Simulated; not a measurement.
Input and output of a self-consistent single point for LaSF (P4/nmm, lowered to P4mm by one displaced S atom; 6 atoms in the cell) (unnamed code).

Method of the run: LDA (PW92), default PAW files made with PBE (plane waves; the unnamed code).

The change in words: 1 x 1 x 1 supercell, one S atom moved by 0.02 angstrom along z; scf.occupations.method: fixed → fermi_dirac; scf.occupations.width: default → 0.05 eV. Reference geometry:
```yaml
crystal:
  lattice:
    - [4.02843, 0.00000, 0.00000]
    - [0.00000, 4.02843, 0.00000]
    - [0.00000, 0.00000, 6.92797]
  atoms:
    - { symbol: La, position: [0.00000, 0.50000, 0.76997] }
    - { symbol: La, position: [0.50000, 0.00000, 0.23003] }
    - { symbol: S, position: [0.50000, 0.00000, 0.65128] }
    - { symbol: S, position: [0.00000, 0.50000, 0.34872] }
    - { symbol: F, position: [0.50000, 0.50000, 0.00000] }
    - { symbol: F, position: [0.00000, 0.00000, 0.00000] }
```

Reference input (self-consistent single point, DFT, LDA (PW92), plane waves, default PAW files made with PBE): basis.ecutwfc = 420 eV; kpoints.mp_grid.grid = 6 6 4; hamiltonian.xc = lda; hamiltonian.pseudopotentials = {kind: paw} (the program's default PAW files); scf.occupations.method = fixed. This run's input differs from it in these lines:

Unnamed-code input:
```diff
@@ -8,3 +8,3 @@
     - { symbol: La, position_ang: [2.01421350, 0.00000000, 1.59364002] }
-    - { symbol: S, position_ang: [2.01421350, 0.00000000, 4.51204570] }
+    - { symbol: S, position_ang: [2.01421350, 0.00000000, 4.53204673] }
     - { symbol: S, position_ang: [0.00000000, 2.01421350, 2.41592030] }
@@ -20,3 +20,3 @@
 scf:
-  occupations: { method: fixed }
+  occupations: { method: fermi_dirac, width: 0.05 }
 output:
```

Output, abridged:

```
SCF iter   1: F=—  HF=-15492.396182 eV  |F-HF|=—  |Δ(HF+E_count)|=         —  Δρ=1.34e-2  dr2=1.62e-1  ethr=1.77e-3  ⟨swp⟩=5.4  Hψ=4010  notcnv=0
all-band conjugate gradients solve this SCF's bands
preconditioner: auto → Resta (q_TF=auto, 2.367 Å⁻¹)
SCF iter   2: F=—  HF=-15492.358424 eV  |F-HF|=—  |Δ(HF+E_count)|=   3.78e-2  Δρ=4.51e-3  dr2=1.23e-2  ethr=3.38e-4  ⟨swp⟩=3.5  Hψ=2149  notcnv=0  defer=20
   [... lines left out ...]
SCF iter   4: F=—  HF=-15492.356049 eV  |F-HF|=—  |Δ(HF+E_count)|=   2.88e-4  Δρ=8.36e-4  dr2=8.07e-4  ethr=5.94e-6  ⟨swp⟩=1.7  Hψ=964  notcnv=0  defer=20
SCF iter   5: F=—  HF=-15492.355922 eV  |F-HF|=—  |Δ(HF+E_count)|=   1.26e-4  Δρ=1.51e-4  dr2=3.09e-5  ethr=1.68e-6  ⟨swp⟩=2.0  Hψ=1107  notcnv=0  defer=20
SCF iter   6: F=—  HF=-15492.355919 eV  |F-HF|=—  |Δ(HF+E_count)|=   3.47e-6  Δρ=1.77e-5  dr2=7.14e-7  ethr=6.44e-8  ⟨swp⟩=2.1  Hψ=1542  notcnv=0  defer=20
SCF iter   7: F=-15492.355919 eV  HF=-15492.355919 eV  |F-HF|=5.47e-9  |Δ(HF+E_count)|=   1.14e-7  Δρ=3.47e-6  dr2=1.62e-8  ethr=2.08e-10  ⟨swp⟩=11.4  Hψ=4690  notcnv=0
SCF 1 converged in 7 iterations: F = -15492.355919 eV  dr2 = 1.62e-8
Free energy (F): -15492.355919 eV
Internal energy: -15492.355919 eV  (E = F + TS)
E sigma→0 (E₀):  -15492.355919 eV
Entropy (-TS):   -0.000000 eV (-0.000 meV/atom)
Fermi energy:    9.849596 eV
--- Forces (eV/Å), atoms counted from 1 ---
  atom   1  La    -0.00000000     0.00000000     0.18357230
  atom   2  La     0.00000000     0.00000000    -0.13658024
  atom   3  S     -0.00000000     0.00000000    -0.13504812
  atom   4  S      0.00000000     0.00000000     0.01741315
  atom   5  F      0.00000000     0.00000000     0.03531959
  atom   6  F     -0.00000000     0.00000000     0.03531959
--- Stress (GPa, compression-positive) ---
       -4.282689       0.000000       0.000000
        0.000000      -4.282689       0.000000
        0.000000       0.000000      -4.463586
  P = ⅓ Tr σ = -4.3430 GPa (-43.430 kbar)
  The stress holds the Pulay correction. Without it, at fixed plane waves, as pw.x and ABINIT print it: P = -4.6407 GPa
```

The run converged in 7 iterations. Against the reference run the free energy is nearly the same (within 1 meV/atom), the pressure moves little (-4.36 to -4.34 GPa), the largest force goes from 0.153 to 0.184 eV/Å and the gap on the mesh hardly changes (1.299 to 1.294 eV).

The starting cell comes from a database of computed structures (which also holds hypothetical and non-ambient phases and stackings), without a prior relaxation at this level. Its lattice was rescaled by up to half a per cent. For this run, on top of that: 1 x 1 x 1 supercell, one S atom moved by 0.02 angstrom along z. With a pressure of about -4 GPa the cell is away from its equilibrium volume at this level. The unnamed code's pressure includes its estimate of the finite-basis (Pulay) stress.
